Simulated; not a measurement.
(GaAs)2/(InP)2 wurtzite (10-10) superlattice on InP (GaAs and InP held in this type, which need not be the stable form)

A (10-10) superlattice of 2 layers of GaAs and 2 of InP (both in the wurtzite type), in-plane lattice that of InP; the cell holds Ga4As4In4P4 (GaAs and InP held in this type, which need not be the stable form).

These are PBE (plane waves to 420 eV, PAW) values and carry that method's errors. Spin–orbit coupling is left out; PBE gaps are too small against experiment. Its k-point mesh 7×5×2, Fermi–Dirac width 0.01 eV.

The period is 14.16 Å and the in-plane lattice vector comes out as 4.208 Å. The strain of bulk GaAs held on this lattice, in plane and along the normal is +3.89 and +3.41 %, then -1.74 % and the PBE gap of the superlattice over the mesh and listed points off it is 0.06 eV.

```xyz
16
Lattice="4.2077 0.0000 0.0000 0.0000 6.9016 0.0000 0.0000 0.0000 14.1583" Properties=species:S:1:pos:R:3 pbc="T T T"
Ga     0.0000    -0.0483    -0.0452
As     0.0000     2.4999     0.0864
Ga     2.1039     3.3926     1.1838
As     2.1039     5.9579     1.0571
Ga     2.1039    -0.0581     3.3900
As     2.1039     2.5071     3.5167
Ga     0.0000     3.4025     4.6191
As     0.0000     5.9507     4.4875
In     0.0000     0.0636     6.9607
P      0.0000     2.6652     6.8904
In     2.1039     3.5324     8.1121
P      2.1039     6.1197     8.1914
In     2.1039     0.0816    10.6201
P      2.1039     2.6689    10.5407
In     0.0000     3.5143    11.7714
P      0.0000     6.1160    11.8417
```
